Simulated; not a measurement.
Take TaN in the rock salt structure (space group Fm-3m, No. 225; a = 4.4165 Å; relaxed with 0.1 eV smearing) as the base. Axes: x, y, z lie along the cube axes.

All numbers come from PBE/PAW, no spin-orbit coupling, earlier PAW set.

A first run, uniaxial strain ε_xx = +2.20 %, gives secant values C11 ≈ 610 GPa and C12 ≈ 140 GPa from its stress. A second run applies isotropic strain −1.62 %.

Q: What does linear elasticity predict for the bulk modulus −ΔP/(ΔV/V₀) in the second run, and what does the run give?

A: Linear elasticity: (C11 + 2 C12)/3 = 300 GPa. The run gives 380 GPa; any difference comes from nonlinear terms at these strains and numerical noise.

Whether these cells are dynamically stable was not tested. All final runs are without spin polarisation. This is not the structure that TaN has at room temperature and ambient pressure.
